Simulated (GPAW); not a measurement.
# Worked example: self-consistent single point of PbSe2 (I4/mcm, 6 atoms in the cell) in GPAW

Method: LDA (Perdew-Wang 92), GPAW PAW datasets LDA (gpaw-data 1.0.1) (plane waves; GPAW).

Input as run:

```python
from ase import Atoms
from ase.units import GPa
from gpaw import GPAW, PW

atoms = Atoms(['Pb', 'Pb', 'Se', 'Se', 'Se', 'Se'],
              cell=[[-3.220499, 3.220499, 3.880343],
                    [3.220499, -3.220499, 3.880343],
                    [3.220499, 3.220499, -3.880343]],
              scaled_positions=[[0.250000, 0.250000, 0.000000],
                                [0.750000, 0.750000, 0.000000],
                                [0.629820, 0.129820, 0.759640],
                                [0.370180, 0.870180, 0.240360],
                                [0.129820, 0.370180, 0.500000],
                                [0.870180, 0.629820, 0.500000]],
              pbc=True)

calc = GPAW(mode=PW(550),
            xc='LDA',
            kpts={'size': (4, 4, 4), 'gamma': True},
            occupations={'name': 'methfessel-paxton', 'width': 0.2, 'order': 0},
            nbands=-12,
            convergence={'forces': 0.001},
            symmetry={'symmorphic': False, 'tolerance': 0.0005},
            maxiter=150)

atoms.calc = calc

energy = atoms.get_potential_energy()
print('Energy (eV):', round(energy, 6))
forces = atoms.get_forces()
print('Forces (eV/Ang):')
print(forces.round(5))
stress = atoms.get_stress()
print('Stress (GPa, Voigt):', (stress / GPa).round(4))
```

The program printed (abridged):

```
Input parameters:
  convergence: {forces: 0.001}
  kpts: {gamma: True,
         size: (4, 4, 4)}
  maxiter: 150
  mode: {ecut: 550.0,
         name: pw}
  nbands: -12
  occupations: {name: methfessel-paxton,
                order: 0,
                width: 0.2}
  symmetry: {symmorphic: False,
             tolerance: 0.0005}

species:
  Pb:
    name: Lead
    Z: 82.0
    valence: 14
    core: 68
    charge: 0.0
    file: Pb.LDA.gz

    # Using partial waves for Pb as LCAO basis

  Se:
    name: Selenium
    Z: 34.0
    valence: 6
    core: 28
    charge: 0.0
    file: Se.LDA.gz

    # Using partial waves for Se as LCAO basis

Reference energy: -1398010.561824  # eV

Spin-paired calculation

site-packages/gpaw/utilities/gpts.py:44: UserWarning: Initial realspace grid (36,36,35) inconsistent with symmetries.
site-packages/gpaw/utilities/gpts.py:71: UserWarning: Using symmetrized grid: (36,36,36).

  warnings.warn('Using symmetrized grid: ({},{},{}).\n'.format(*N_c))
Convergence criteria:
 Maximum [total energy] change in last 3 cyles: 0.0005 eV / valence electron
 Maximum integral of absolute [dens]ity change: 0.0001 electrons / valence electron
 Maximum integral of absolute [eigenst]ate change: 4e-08 eV^2 / valence electron
 Maximum change in the atomic [forces] across last 2 cycles: 0.001 eV/Ang OR
Maximum error relative to the maximum force is below inf
 Maximum number of scf [iter]ations: 150

Symmetries present (total): 16
Symmetries with fractional translations: 8
64 k-points: 4 x 4 x 4 Monkhorst-Pack grid + [1/8,1/8,1/8]
13 k-points in the irreducible part of the Brillouin zone
       k-points in crystal coordinates                weights
   0:     0.00000000    0.00000000    0.00000000          1/64
   1:     0.25000000   -0.25000000    0.00000000          4/64
   2:     0.25000000   -0.25000000    0.25000000          4/64
   [... 7 lines left out ...]
          ...
  12:     0.50000000    0.50000000    0.50000000          1/64

Wave functions: Plane wave expansion
  Cutoff energy: 550.000 eV
  Number of coefficients (min, max): 4686, 4767
  Pulay-stress correction: 0.000000 eV/Ang^3 (de/decut=0.000000)

Occupation numbers: Methfessel-Paxton:
  width: 0.2000  # eV
  order: 0

Eigensolver

Densities:
  Coarse grid: 36*36*36 grid
  Fine grid: 72*72*72 grid
  Total Charge: 0.000000

Density mixing:
  Method: separate
  Backend: pulay
  Linear mixing parameter: 0.05
  old densities: 5
  Damping of long wavelength oscillations: 50

Hamiltonian:
  XC and Coulomb potentials evaluated on a 72*72*72 grid
  External potential:
    NoExternalPotential

Number of atoms: 6
Number of atomic orbitals: 34
Number of bands in calculation: 38
Number of valence electrons: 52
Bands to converge: occupied

Density initialized from atomic densities
  34 bands from LCAO basis set
  4 bands from random numbers

Atomic positions and initial magnetic moments

Positions:
   0 Pb     0.000000    0.000000    1.940171    ( 0.0000,  0.0000,  0.0000)
   1 Pb     0.000000   -0.000000    5.820514    ( 0.0000,  0.0000,  0.0000)
   2 Se     0.836170    4.056669    0.000000    ( 0.0000,  0.0000,  0.0000)
   3 Se     2.384329   -0.836170    3.880343    ( 0.0000,  0.0000,  0.0000)
   4 Se     2.384329    0.836170    0.000000    ( 0.0000,  0.0000,  0.0000)
   5 Se     0.836170    2.384329    3.880343    ( 0.0000,  0.0000,  0.0000)

Unit cell:
           periodic     x           y           z      points  spacing
  1. axis:    yes   -3.220499    3.220499    3.880343    36     0.1377
  2. axis:    yes    3.220499   -3.220499    3.880343    36     0.1377
  3. axis:    yes    3.220499    3.220499   -3.880343    36     0.1265

  Lengths:   5.983334   5.983334   5.983334
  Angles:  114.871521 114.871521  99.139001

Effective grid spacing dv^(1/3) = 0.1511

     iter     time        total  log10-change:
                         energy   eigst   dens  force
iter:   1 --:--:--   -27.808864
iter:   2 --:--:--   -27.759024   -1.23  -1.24
iter:   3 --:--:--   -27.450986   -1.84  -1.28
iter:   4 --:--:--   -27.499208   -2.02  -1.57
iter:   5 --:--:--   -27.398620   -2.70  -1.74
iter:   6 --:--:--   -27.398519   -4.11  -2.48
iter:   7 --:--:--   -27.395352c  -4.32  -2.44
iter:   8 --:--:--   -27.395111c  -4.57  -2.80
iter:   9 --:--:--   -27.395042c  -5.43  -3.17
iter:  10 --:--:--   -27.395017c  -5.92  -3.46
iter:  11 --:--:--   -27.395017c  -6.85  -3.99
iter:  12 --:--:--   -27.395016c  -7.43c -4.06c
iter:  13 --:--:--   -27.395019c  -7.85c -4.05c -2.24
iter:  14 --:--:--   -27.395011c  -6.96  -3.95
iter:  15 --:--:--   -27.395012c  -7.86c -4.34c -1.70
iter:  16 --:--:--   -27.395010c  -8.32c -4.32c -2.37
iter:  17 --:--:--   -27.395012c  -8.30c -4.32c -2.46
iter:  18 --:--:--   -27.395012c  -9.10c -4.30c -2.60
iter:  19 --:--:--   -27.395011c  -8.46c -4.29c -3.08c

Converged after 19 iterations.

Dipole moment: (-0.000000, -0.000000, 0.000000) |e|*Ang

Energy contributions relative to reference atoms: (reference = -1398010.561824)

Kinetic:        +36.375570
Potential:      -37.660335
External:        +0.000000
XC:             -25.994126
Entropy (-ST):   -0.009773
Local:           -0.111234
SIC:             +0.000000
--------------------------
Free energy:    -27.399897
Extrapolated:   -27.395011

Showing only first 2 kpts
 Kpt  Band  Eigenvalues  Occupancy
  0    24      3.09204    2.00000
  0    25      5.97083    0.85003
  0    26      8.22452    0.00000
  0    27      8.22452    0.00000

  1    24      4.21213    2.00000
  1    25      4.72921    2.00000
  1    26      7.32675    0.00000
  1    27      8.20904    0.00000

Fermi level: 5.94409

No gap
No difference between direct/indirect transitions
Energy (eV): -27.395011

Forces in eV/Ang:
  0 Pb    0.00000    0.00000    0.00000
  1 Pb    0.00000    0.00000   -0.00000
  2 Se    0.18267    0.18267   -0.00000
  3 Se   -0.18267   -0.18267    0.00000
  4 Se   -0.18267    0.18267   -0.00000
  5 Se    0.18267   -0.18267    0.00000

Stress tensor:
     0.016846     0.000000    -0.000000
     0.000000     0.016846    -0.000000
    -0.000000    -0.000000     0.017263
Stress (GPa, Voigt): [ 2.699   2.699   2.7658 -0.     -0.      0.    ]
```

The run converged in 19 iterations. GPAW prints stress with tension positive.

The starting cell comes from a database of computed structures (which also holds hypothetical and non-ambient phases and stackings), without a prior relaxation at this level. Its lattice was rescaled by a random factor within 2.5 % of one. Spin-orbit coupling is off. The run gives no clean gap (levels at the Fermi energy touch, overlap or are partly filled at this smearing), which alone does not show that the compound is a metal.

Cost on one core of a shared machine: roughly 2 min.
